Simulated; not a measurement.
Base system: Ti in the hcp (Mg type) structure (space group P6_3/mmc, No. 194; a = 2.902 Å, c = 4.593 Å; relaxed with 0.1 eV smearing).

Structures relaxed with Kohn–Sham DFT with the PBEsol functional, run with PAW and 420 eV plane waves, spin-orbit coupling left out.

Base:

Simulated powder pattern, Cu Kα, λ = 1.54184 Å (kinematic, ideal powder, no thermal factors, no anomalous dispersion; the 14 strongest lines at most, above 2 %, up to 2θ = 90°):

```tsv
2θ (°)	I/Imax (%)	hkl
35.73	25	(100)
39.23	25	(002)
40.94	100	(101)
54.10	14	(102)
64.20	15	(110)
72.26	15	(103)
75.70	2.2	(200)
77.88	16	(112)
79.01	12	(201)
84.35	2.2	(004)
88.76	2.9	(202)
```

Perturbation: every lattice vector is stretched by 0.50 %, atoms relaxed at fixed cell.

Q: Predict the new powder pattern.

A: 
Simulated powder pattern, Cu Kα, λ = 1.54184 Å (kinematic, ideal powder, no thermal factors, no anomalous dispersion; the 14 strongest lines at most, above 2 %, up to 2θ = 90°):

```
2θ (°)  I/Imax (%)    hkl
------  ----------  -----
35.55           25  (100)
39.03           25  (002)
40.73          100  (101)
53.81           14  (102)
63.84           15  (110)
71.85           15  (103)
75.25          2.2  (200)
77.42           16  (112)
78.54           12  (201)
83.83          2.2  (004)
88.20          2.9  (202)
```

The indices refer to the base's conventional cell; one index is shown for lines that coincide.

The cells carry an imposed strain or load. Whether these cells are dynamically stable was not tested. The final runs are not spin-polarised.
